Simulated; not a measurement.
For antifluorite K2O, LDA (PAW) gives:

| Item | Result |
|---|---|
| lattice parameter a | 6.182 Å |
| bulk modulus | 38.0 GPa |
| cohesive energy | 3.24 eV/atom |
| band gap at the measured cell | 1.61 eV |

### Question
What does PBE0 (PAW) give for the same quantities?

### Answer

- lattice constant a: 6.392 Å (rises by 3.4 %)
- bulk modulus: 31.3 GPa (falls by 18 %)
- cohesive energy: 2.44 eV/atom (decreases by 0.80 eV/atom)
- band gap at the measured cell: 3.73 eV (grows by 2.12 eV)

For comparison: lattice constant a 6.440 Å (measured, temperature not stated, not corrected to a static lattice; as tabulated in Syrotyuk et al. (2015), arXiv:1510.06546).

Changes are worked out from the printed values.

Unless a cell is named, each level is at its own relaxed cell (LDA 19.69, PBE0 21.76 Å³/atom).

Density-functional gaps are differences of (generalised) Kohn–Sham levels.

The program's density-functional and Hartree–Fock values are scalar-relativistic unless marked +SOC, with PAW data made under PBE.

The program is a quantum-chemistry and plane-wave code.
